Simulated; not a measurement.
## What Fe on a Te site, symmetric start does to PbTe

Base system: an 8-atom supercell of PbTe in the rock salt structure (space group Fm-3m, No. 225; a = 6.535 Å) at its relaxed geometry.

One thing is altered: one Te atom is replaced by Fe, atoms relaxed at fixed cell.

The values are results of Kohn–Sham DFT with the r2SCAN functional, run with PAW and 500 eV plane waves, no spin-orbit coupling, earlier PAW set, not measurements. Γ-centred 4×4×4 mesh, Fermi–Dirac width 0.01 eV.

| quantity | base | changed | shift |
|---|---|---|---|
| pressure | 0.0 GPa | -2.2 GPa | -2.2 GPa |
| energy gained by relaxation | – | 0.00 eV | – |
| largest displacement of a host atom from its site in the perfect cell | – | 0.00 Å | – |
| mean distance from the defect site to its nearest host atoms | 3.27 Å | 3.27 Å | 0.00 Å |

Other magnetic orders, which the real material may have, were not ruled out. The cell is small, so the values are those of an ordered compound at a high defect concentration; dilute-limit values will differ. The mesh was chosen for an insulator and is coarse for the gapless case. The defect started on the symmetric site and kept its symmetry, so it may sit on a saddle. In this 8-atom cell that symmetry fixes the position of every atom, so the zero displacement, zero relaxation energy and unchanged distance are imposed and don't show that the host would stay put around Fe in a larger or less symmetric cell. The defect cell is spin-polarised and ends with 3.0 μB.
